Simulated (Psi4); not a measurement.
Psi4 1.11, unrestricted WB97X/def2-tzvp: [NH]CCN, charge 0, multiplicity 2, 11 atoms. The geometry is a generated start, not checked to be a minimum at this level.

```
Item                                                 Value
--------------------------  ------------------------------
task                                                energy
method                                               wb97x
basis                                            def2-tzvp
memory                                                3 GB
maxiter                                                100
keys of the molecule block                     symmetry c1
scf_type                                      df (default)
guess                       auto, which took SAD (default)
scf_initial_accelerator                    adiis (default)
e_convergence                              1e-06 (default)
d_convergence                              1e-06 (default)
dft_radial_points                             75 (default)
dft_spherical_points                         302 (default)
basis functions                                        166
grid points                                         236224
```

```xyz
11

N      2.0447    -0.3702    -0.4372
C      0.8718    -0.3623     0.3093
C     -0.4224     0.0744    -0.3950
N     -1.5222     0.0496     0.5531
H      1.9854     0.2583    -1.2403
H      1.0348     0.3182     1.1700
H      0.7445    -1.3522     0.7709
H     -0.6465    -0.6484    -1.1856
H     -0.2629     1.0595    -0.8687
H     -1.4175     0.7885     1.2423
H     -2.4097     0.1846     0.0812
```

Charge 0 and multiplicity 2 are set for this test and not shown to be the ground state.

One run each on 2 threads. Values of diis_max_vecs tried: 3, 6, 10 (default), 20.

Question: How does the count of SCF iterations change with diis_max_vecs, and where is it least?

Answer: Fewest SCF iterations, within one of each other: 6 with 12, 10 (default) with 11, 20 with 11. The count rises to 17 at 3. All converge to one solution.

```
diis_max_vecs  SCF iterations            end
-------------  --------------  -------------
3                          17  same solution
6                          12  same solution
10 (default)               11  same solution
20                         11  same solution
```
